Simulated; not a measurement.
Base system: KNbO3 in the cubic perovskite structure (space group Pm-3m, No. 221; a = 3.9865 Å). Axes: x, y, z lie along the cube axes.

Perturbation: the cell is compressed by 0.45 % along z with no lateral relaxation; the atoms relax in the strained cell.

Levels (PAW): PBEsol (420 eV, spin-orbit coupling left out); r2SCAN (500 eV, spin-orbit coupling left out).

The geometry is relaxed with PBEsol.

| Property | Value |
|---|---|
| PBEsol pressure | 0.87 GPa |
| PBEsol width of the top valence band | 1.10 eV |
| PBEsol smallest direct gap | 2.18 eV |
| PBEsol band gap | 1.53 eV |

Task: Predict the pressure, width of the top valence band, smallest direct gap and band gap from r2SCAN.

Result: The pressure grows by 1.51 GPa (0.87 GPa → 2.38 GPa); the width of the top valence band stays essentially unchanged (1.10 eV against 1.11 eV); the smallest direct gap goes up by 0.47 eV (2.18 eV → 2.65 eV); the band gap rises by 0.44 eV, from 1.53 eV to 1.97 eV.

Single points use the geometry relaxed with PBEsol. Their cutoffs differ, which shifts pressures a little. No phonon test of stability was made. Many cubic perovskites are stable only at high temperature; tilts and polar distortions were not tested. This is not the structure that KNbO3 has at room temperature and ambient pressure.
